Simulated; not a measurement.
Consider Sn (space group I4_1/amd, No. 141; a = 5.947 Å, c = 3.212 Å).

Level of theory: PBE/PAW, no spin-orbit coupling.

Before the change:

Volume per atom: 28.40 Å³
Magnetic state: not spin-polarised

Now apply this change: full substitution Sn → Ni, then cell and atoms are relaxed.

**Question.** Estimate the effect on the volume per atom and magnetic state.

**Answer.** The volume per atom drops by 16.387 Å³ to 12.02 Å³; the magnetic state changes from not spin-polarised to ferromagnetic.

The magnetic state is the one reached from the starting moments; the real material's order can differ, and small cells can't hold many antiferromagnetic ones. Whether these cells are dynamically stable was not tested. As relaxed here, Ni is a hypothetical phase, not in the database extracts checked.
